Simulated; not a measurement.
Structures of equal composition on the (111) surface of germanium: C on one of 4 surface atoms, H on every dangling bond; C on one of 4 atoms under the surface, H on every dangling bond. The slabs share one bottom face, and each structure is named by its start. These are constructed structures in small cells; real faces may alloy, dewet or reconstruct in larger ones, and not all known structures of the face are among them. Slabs of about 15 Å with all that they carry, Fermi-Dirac smearing of 0.025 eV. Bottom of the slabs: built like the top, H on every dangling bond, free. Relaxed from the named starts with such symmetry as they have, on meshes of like density; energies extrapolated to zero smearing; no spin-orbit coupling, no U. Spin-polarised runs, if any, are marked in brackets, and their order is one that fits the cell; the others ran without spin. Where a second, spin-polarised start was run, the lower counts.

Computed with PBE (plane waves to 420 eV, PAW).

Task: Put the candidates in order of energy per 1x1 cell, lowest first, for PBE.

Result: C on one of 4 surface atoms, H on every dangling bond (0.000 eV, no gap over 0.04 eV on the mesh), C on one of 4 atoms under the surface, H on every dangling bond (0.202 eV, no gap over 0.04 eV on the mesh)
